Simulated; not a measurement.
Consider Ta-vacancy pair (Ta on one host Rh site, one Rh site vacant) in fcc Rh, neutral cell. The step: Ta and the vacancy change places (Ta-vacancy distance between ideal sites 2.71 Å throughout); the atom moves 2.56 Å along (0.00, 0.47, 0.47) of the unit cell; the moving atom starts with neighbours 4 Rh at 2.67, 2 Rh at 2.72, 4 Rh at 2.75, Rh at 2.77 Å and ends with 4 Rh at 2.67, 2 Rh at 2.72, 4 Rh at 2.75, Rh at 2.77 Å. A PBE band (plane-wave PAW, a 2×2×2 k-point mesh shifted by half a step, 32 host sites, 22 SCF runs with any check of the saddle's order, static, no finite-size correction) gives a forward barrier of 1.44 eV. The saddle point's order was not checked, and it lies on a symmetry element of the cell, where a band can be held. Forms of the defect that were not tried may lie lower. The start lies 0.56 eV above the lowest site run (PBE).

Single points at the band's start and saddle point can refine it. Rough cost of one point, in units of the band's mean SCF on the same machine:

| Level | Cost of one point |
|---|---|
| PBE, a 4×4×4 k-point mesh shifted by half a step | about 7 |
| r2SCAN at 500 eV, a 2×2×2 k-point mesh shifted by half a step | about 4 |

Task: Which of these move the barrier by more than 0.1 eV, and how far does each move it?

Result: PBE, a 4×4×4 k-point mesh shifted by half a step: +0.18 eV; r2SCAN at 500 eV, a 2×2×2 k-point mesh shifted by half a step: -0.02 eV. Each functional is compared with PBE at the same k-points.

The program is an electronic-structure code.
